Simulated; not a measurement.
# KTaO3, response to strain

Take KTaO$_{3}$ in the cubic perovskite structure (space group Pm-3m, No. 221) as the base.

```xyz
5
Lattice="4.0244 0.0000 0.0000 0.0000 4.0244 0.0000 0.0000 0.0000 4.0244" Properties=species:S:1:pos:R:3 pbc="T T T"
K      0.0000     0.0000     0.0000
Ta     2.0122     2.0122     2.0122
O      2.0122     0.0000     2.0122
O      0.0000     2.0122     2.0122
O      2.0122     2.0122     0.0000
```

Cartesian axes are those of the cell as printed.

Strains are applied to the cell and any free atomic positions relax; under biaxial strain the out-of-plane vector relaxes too.

The values are results of DFT with PBE, PAW potentials and a 420 eV plane-wave cutoff, without spin-orbit coupling, not measurements.

Notes on the quantities. energy relative to the base: free energy F.

```csv
"biaxial strain, plane normal [111], relaxed out of plane (%)",energy relative to the base (meV/atom)
0,0.0
0.5,0.7
1,2.8
1.5,?
2,11.0
2.5,17.2
```

Task: Fit ΔE = Aε² + Bε³ (ε in %) to the rows shown and predict the withheld row.

Result: Least squares on the printed values gives A = 2.78 and B = -0.012 meV/atom (largest residual 0.0 meV/atom); this predicts 6.2 meV/atom, and the run gives 6.3 meV/atom, in agreement.

Stability against distortions was not tested.
